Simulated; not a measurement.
A self-consistent single point of SiSe2 (Ibam, 6 atoms in the cell) with the unnamed code.

Method of the run: PBE with spin-orbit coupling (plane waves, PAW; the unnamed code).

```
SiSe2
1.0
   -3.35598     4.74878     2.95081
    3.35598    -4.74878     2.95081
    3.35598     4.74878    -2.95081
Si Se
2 4
Direct
  0.75000   0.75000   0.00000
  0.25000   0.25000   0.00000
  0.37364   0.68927   0.06291
  0.62636   0.31073   0.93709
  0.12636   0.18927   0.31563
  0.87364   0.81073   0.68437
```

Reference input (self-consistent single point, DFT, PBE, plane waves, default PAW files): kpoints.mp_grid.grid = 3 3 3; hamiltonian.xc = pbe; hamiltonian.pseudopotentials = {kind: paw} (the program's default PAW files); scf.occupations.method = fixed. This run's input differs from it in these lines:

Unnamed-code input:
```diff
@@ -20,2 +20,5 @@
     kind: paw
+magnetization:
+  noncollinear: true
+  spin_orbit: true
 scf:
```

Output (repeated stretches shortened):

```
SCF iter   1: F=—  HF=-23151.863398 eV  |F-HF|=—  |Δ(HF+E_count)|=         —  Δρ=3.03e-2  dr2=2.36e0  dr2_m=0.00e0 (ungated)  ethr=3.10e-3  |M|=0.00e0 ∫|m|=0.00e0 μB  |m|>n=0.0e0 m-floor=0.0e0 τ_xc=0.0e0  β_m=0.30  ⟨swp⟩=4.9  Hψ=1366  notcnv=0  defer=96
all-band conjugate gradients solve this SCF's bands
preconditioner: auto → Resta (q_TF=auto, 2.325 Å⁻¹)
spin=Noncollinear: Resta preconditioning applied to the charge; magnetization (m_x, m_y, m_z) channels mix plain (no charge-response kernel on spin).
   [... lines left out ...]
SCF iter   7: F=—  HF=-23151.297126 eV  |F-HF|=—  |Δ(HF+E_count)|=   7.14e-6  Δρ=1.82e-5  dr2=7.92e-7  dr2_m=0.00e0 (ungated)  ethr=1.97e-8  |M|=0.00e0 ∫|m|=0.00e0 μB  |m|>n=0.0e0 m-floor=0.0e0 τ_xc=0.0e0  β_m=0.90  ⟨swp⟩=2.0  Hψ=640  notcnv=0  defer=92
SCF iter   8: F=-23151.297129 eV  HF=-23151.297129 eV  |F-HF|=1.07e-7  |Δ(HF+E_count)|=   2.96e-6  Δρ=3.72e-6  dr2=3.46e-8  dr2_m=0.00e0 (ungated)  ethr=1.39e-10  |M|=0.00e0 ∫|m|=0.00e0 μB  |m|>n=0.0e0 m-floor=0.0e0 τ_xc=0.0e0  ⟨swp⟩=14.0  Hψ=2070  notcnv=0
SCF 1 converged in 8 iterations: F = -23151.297129 eV  dr2 = 3.46e-8
Magnetization: |M| = 0.0000 μB,  M = (+0.0000, +0.0000, +0.0000) μB
Absolute magnetization: 0.0000 μB (∫|m|)
  site 0: m = (+0.0000, +0.0000, +0.0000) μB, |m| = 0.0000 μB  (R = 0.94 Å)
  site 1: m = (+0.0000, +0.0000, +0.0000) μB, |m| = 0.0000 μB  (R = 0.94 Å)
  site 2: m = (+0.0000, +0.0000, +0.0000) μB, |m| = 0.0000 μB  (R = 0.94 Å)
  site 3: m = (+0.0000, +0.0000, +0.0000) μB, |m| = 0.0000 μB  (R = 0.94 Å)
  site 4: m = (+0.0000, +0.0000, +0.0000) μB, |m| = 0.0000 μB  (R = 0.94 Å)
  site 5: m = (+0.0000, +0.0000, +0.0000) μB, |m| = 0.0000 μB  (R = 0.94 Å)
Free energy (F): -23151.297129 eV
Internal energy: -23151.297129 eV  (E = F + TS)
E sigma→0 (E₀):  -23151.297129 eV
Fermi energy:    3.539194 eV
--- Forces (eV/Å), atoms counted from 1 ---
   [... lines left out ...]
  atom   6  Se    -0.20064994    -0.16333633     0.00000000
--- Stress (GPa, compression-positive) ---
        1.199764      -0.000000      -0.000000
       -0.000000       1.308914       0.000000
       -0.000000       0.000000       1.413014
  P = ⅓ Tr σ = 1.3072 GPa (13.072 kbar)
  The stress holds the Pulay correction. Without it, at fixed plane waves, as pw.x and ABINIT print it: P = 1.2975 GPa
```

The run converged in 8 iterations. Against the reference run the pressure hardly changes (1.28 to 1.31 GPa), the largest force hardly changes (0.252 to 0.259 eV/Å) and the gap on the mesh hardly changes (2.241 to 2.244 eV).

The starting cell comes from a database of computed structures (which also holds hypothetical and non-ambient phases and stackings), without a prior relaxation at this level. Its lattice was rescaled by a random factor within 2.5 % of one. The unnamed code's pressure includes its estimate of the finite-basis (Pulay) stress.
